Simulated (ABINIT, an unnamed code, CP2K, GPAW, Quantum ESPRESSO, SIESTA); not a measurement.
# One structure in several programs: a sheet of TiSe2 (3 atoms in the cell)

Self-consistent single point.

```
TiSe2
1.0
    3.61602     0.00000     0.00000
   -1.80801     3.13156     0.00000
    0.00000     0.00000    16.94002
Ti Se
1 2
Cartesian
  0.06359   0.00750   8.42161
  0.06764   2.03432   9.94959
  1.67677   1.08975   7.03883
```

All programs got the same cell, k-point mesh and kind of occupations (in the unnamed code's words: kpoints.mp_grid.grid = 6 6 1; scf.occupations.method = gaussian; scf.occupations.width = 0.05 eV); potentials, basis and cutoffs are each program's usual ones.

```tsv
code	model	largest force (eV/Å)	k-points	cutoff
ABINIT	PBE, PAW (JTH v2.0 PBE PAW)	1.551	20	816 eV
unnamed code	PBE, PAW files	1.525	20	420 eV
Quantum ESPRESSO	PBE, GBRV 1.5 ultrasoft (PBE) pseudopotentials	1.532	20	50 Ry
SIESTA	GGA PBE, numerical atomic orbitals DZP, PseudoDojo PBE standard norm-conserving potentials (rewritten from UPF to PSML)	1.723	22	grid 350 Ry
CP2K	PBE, GPW, DZVP-MOLOPT-PBE-GTH basis, GTH-PBE potentials (POTENTIAL_UZH)	1.639	20	grid 600 Ry
GPAW	PBE, GPAW PAW datasets PBE (gpaw-data 1.0.1)	1.565	20	850 eV
```

Size of the force on each atom (eV/Å):

```
code                Ti1    Se2    Se3
----------------  -----  -----  -----
ABINIT            1.110  0.635  1.551
unnamed           1.093  0.629  1.525
Quantum ESPRESSO  1.096  0.630  1.532
SIESTA            1.112  0.759  1.723
CP2K              1.131  0.684  1.639
GPAW              1.107  0.642  1.565
```

The spread over the programs that give each value: largest force within 0.198 eV/Å.

The starting cell was generated: these elements placed on a structure prototype, without a prior relaxation; it need not be a known phase or ordering of this composition. Its atoms were displaced at random. On the unnamed code's run: Spin polarisation is off, so a magnetic state, if there is one, cannot be reached. In the base run, forces exceed 1 eV/Å.

**Question.** Why do the programs differ, and what cannot be compared?

**Answer.** Differences of this kind can come from the potentials, where these differ, and from what each basis and cutoff leave unconverged. The valence holds different numbers of electrons (ABINIT 24, the unnamed code 44, Quantum ESPRESSO 24, SIESTA 44, CP2K 24, GPAW 24). The zero of total energies and Fermi levels follows the potentials and each program's conventions, so they are not compared here. SIESTA and CP2K use small atom-centred bases, whose incompleteness enters pressures, forces and empty levels differently from a plane-wave cutoff. The programs reduce the same mesh by symmetry to different extents, which changes the work and not the result.

Left out of this page: FLEUR (not drawn, or without a comparable value).

Keys are those of the unnamed code.
